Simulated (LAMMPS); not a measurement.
MD from the melt across the composition of Cu (fcc) with a share x of Cu sites Ni; each row has its own temperature.

Model: classical MD, pair style eam/alloy, file CuNi.eam.alloy; code LAMMPS.

```
x                       volume   state                  enthalpy  self-diffusion coefficient of Cu (not corrected for cell size)        viscosity  T (K)
----  ------------------------  ------  ------------------------  --------------------------------------------------------------  ---------------  -----
0.1     13.586 ± 0.001 Å³/atom  liquid  -3.0382 ± 0.0002 eV/atom                                     (4.77 ± 0.03) × 10^-5 cm²/s                -   1600
0.25  13.4896 ± 0.0009 Å³/atom  liquid  -3.1376 ± 0.0002 eV/atom                                     (4.67 ± 0.05) × 10^-5 cm²/s                -   1670
0.5     13.334 ± 0.002 Å³/atom  liquid  -3.3177 ± 0.0005 eV/atom                                     (5.07 ± 0.08) × 10^-5 cm²/s  3.2 ± 0.3 mPa s   1770
0.75  13.1553 ± 0.0006 Å³/atom  liquid  -3.5067 ± 0.0001 eV/atom                                       (5.4 ± 0.2) × 10^-5 cm²/s  3.1 ± 0.2 mPa s   1880
0.9     12.996 ± 0.003 Å³/atom  liquid  -3.6292 ± 0.0007 eV/atom                                       (6.4 ± 0.1) × 10^-5 cm²/s                -   1940
```

Caution: a run this short can hold a crystal over, or a liquid under, the potential's own melting point, which these runs don't give.

States go by the mean squared displacement: a species diffuses where it passes 1.5 Å², still rises and gives D over 1e-6 cm²/s; a crystal has left its structure where atoms lie 0.35 Å off their sites on average or a cubic box changes its shape by 3 %, or the axial ratios of another lie 8 % off the starting cell's, which the potential's own relaxation can also do.

Errors of D are the spread over four groups of atoms in one short run; a floor of about 5 %, a picked value, is safer.

Uncertainties are statistical and leave out the potential's own error.
